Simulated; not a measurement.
Here is the system:

```
SrZn2As2
1.0
    4.18266     0.00000     0.00000
   -2.09133     3.62229     0.00000
    0.00000     0.00000     7.18435
Sr Zn As
1 2 2
Direct
  0.00000   0.00000   0.00000
  0.66667   0.33333   0.37075
  0.33333   0.66667   0.62925
  0.66667   0.33333   0.72964
  0.33333   0.66667   0.27036
```

Level of theory: PBEsol, rigid bands (plane waves, PAW, scalar-relativistic). How the cell was made: cell and atoms relaxed with PBEsol.

Q: What conductivity effective mass do dilute electrons (10¹⁸ cm⁻³) have at 300 K?

A: 0.097 (x), 0.097 (y), 19.3 (z) mₑ.

Q: And the band gap?

A: 0.33 eV at this level; semilocal functionals usually fall short of the measured gap.

Rigid bands, one relaxation time for all states, no polarons. Spin-orbit coupling is left out; where it splits the top of the valence band it changes the hole mass and lowers the gap.

Computed structure with no diffraction record at hand here (it may be known, metastable or hypothetical): SrZn2As2 (P-3m1).
